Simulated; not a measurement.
Consider CsPbBr3 in the cubic perovskite structure (space group Pm-3m, No. 221; a = 6.003 Å). Axes: x, y, z lie along the cube axes.

All numbers come from PBE, PAW, 420 eV (no spin-orbit coupling).

Base values:

- Band gap: 1.78 eV

The change: uniaxial stress, 0.5 GPa tension along x; all other stress components relax to zero.

Problem. What does the calculation give for the band gap after the change?

Solution. The band gap drops by 0.03 eV (1.78 eV → 1.75 eV).

Problem. What happens to the strain response?

Solution. The strain response (xx, yy, zz) is (+1.33, −0.17, −0.17) %.

Spin-orbit coupling, missing from the scalar runs, can matter with Pb. Stability under load was not tested beyond the relaxation. Many cubic perovskites are stable only at high temperature; tilts and polar distortions were not tested. This is not the structure that CsPbBr3 has at room temperature and ambient pressure.
